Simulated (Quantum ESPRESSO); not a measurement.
Worked example: self-consistent single point of ZrO2 (Pca2_1, 12 atoms in the cell) in Quantum ESPRESSO.

Method: PBEsol, SSSP 1.1.2 efficiency (PBE) pseudopotentials (plane waves; Quantum ESPRESSO).

```xyz
12
Lattice="5.3954 0.0000 0.0000 0.0000 5.1823 0.0000 0.0000 0.0000 5.2093" Properties=species:S:1:pos:R:3 pbc="T T T"
Zr     0.1633     3.8014     3.9020
Zr     5.2321     1.3809     1.2974
Zr     2.5344     3.8014     1.2974
Zr     2.8610     1.3809     3.9020
O      1.2403     2.4009     2.6090
O      4.1551     2.7813     0.0044
O      1.4574     2.4009     0.0044
O      3.9380     2.7813     2.6090
O      1.9695     4.8332     3.1574
O      3.4259     0.3491     0.5528
O      0.7282     4.8332     0.5528
O      4.6672     0.3491     3.1574
```

Reference input (self-consistent single point, DFT, PBEsol, plane waves, PseudoDojo standard norm-conserving (PBESOL) pseudopotentials): ecutwfc = 85 Ry; occupations = fixed; potentials = {Zr: Zr.upf, O: O.upf}; K_POINTS = automatic 3 3 3 1 1 1; nbnd = 50; conv_thr = 1e-10 Ry. This run's input differs from it in these lines:

```diff
@@ -12,5 +12,7 @@
     ntyp = 2
-    ecutwfc = 85
+    ecutwfc = 55
+    ecutrho = 440
     occupations = 'fixed'
     nbnd = 50
+    input_dft = 'pbesol'
 /
@@ -20,4 +22,4 @@
 ATOMIC_SPECIES
-Zr    91.2240  Zr.upf
-O     15.9990  O.upf
+Zr    91.2240  Zr_pbe_v1.uspp.F.UPF
+O     15.9990  O.pbe-n-kjpaw_psl.0.1.UPF
 ATOMIC_POSITIONS {crystal}
```

The program printed (abridged):

```
     Self-consistent Calculation

     iteration #  1     ecut=    55.00 Ry     beta= 0.70

     negative rho (up, down):  2.521E-01 0.000E+00

     total energy              =    -725.12940719 Ry
     estimated scf accuracy    <       4.10094557 Ry

     iteration #  2     ecut=    55.00 Ry     beta= 0.70

     negative rho (up, down):  2.510E-01 0.000E+00

     total energy              =    -724.40865483 Ry
     estimated scf accuracy    <      14.08412208 Ry

     iteration #  3     ecut=    55.00 Ry     beta= 0.70

     negative rho (up, down):  2.518E-01 0.000E+00

     total energy              =    -727.27085323 Ry
     estimated scf accuracy    <       0.08812265 Ry

   [... 11 blocks of this kind left out ...]

     iteration # 15     ecut=    55.00 Ry     beta= 0.70

     negative rho (up, down):  2.580E-01 0.000E+00

     total energy              =    -727.31949414 Ry
     estimated scf accuracy    <          1.6E-09 Ry

     iteration # 16     ecut=    55.00 Ry     beta= 0.70

     negative rho (up, down):  2.580E-01 0.000E+00
     End of self-consistent calculation

     highest occupied, lowest unoccupied level (ev):     9.9645   13.8094

!    total energy              =    -727.31949414 Ry
     estimated scf accuracy    <          7.7E-11 Ry

     convergence has been achieved in  16 iterations

     negative rho (up, down):  2.580E-01 0.000E+00

     Forces acting on atoms (cartesian axes, Ry/au):

     atom    1 type  1   force =     0.00575043    0.00588680    0.00103276
     atom    2 type  1   force =    -0.00575043   -0.00588680    0.00103276
     atom    3 type  1   force =    -0.00575043    0.00588680    0.00103276
     atom    4 type  1   force =     0.00575043   -0.00588680    0.00103276
     atom    5 type  2   force =    -0.00628066    0.00734778   -0.00023690
     atom    6 type  2   force =     0.00628066   -0.00734778   -0.00023690
   [... lines left out ...]
     Total force =     0.027030     Total SCF correction =     0.000019
   [... lines left out ...]

     negative rho (up, down):  2.580E-01 0.000E+00
          total   stress  (Ry/bohr**3)                   (kbar)     P=     -163.40
  -0.00108688   0.00000000   0.00000000         -159.89        0.00        0.00
   0.00000000  -0.00116152   0.00000000            0.00     -170.87        0.00
   0.00000000   0.00000000  -0.00108393            0.00        0.00     -159.45

   JOB DONE.
```

The run converged in 16 iterations. Against the reference run the pressure goes from -16.46 to -16.34 GPa, the largest force moves little (0.254 to 0.249 eV/Å) and the gap on the mesh moves little (3.843 to 3.845 eV).

The starting cell comes from a database of computed structures (which also holds hypothetical and non-ambient phases and stackings), without a prior relaxation at this level. Its lattice was rescaled by a random factor within 2.5 % of one. With a pressure of about -16 GPa the cell is away from its equilibrium volume at this level. The shifted mesh does not hold Γ, so a gap read on it misses any band edge there.

Cost on one core of a shared machine: roughly 60 s.
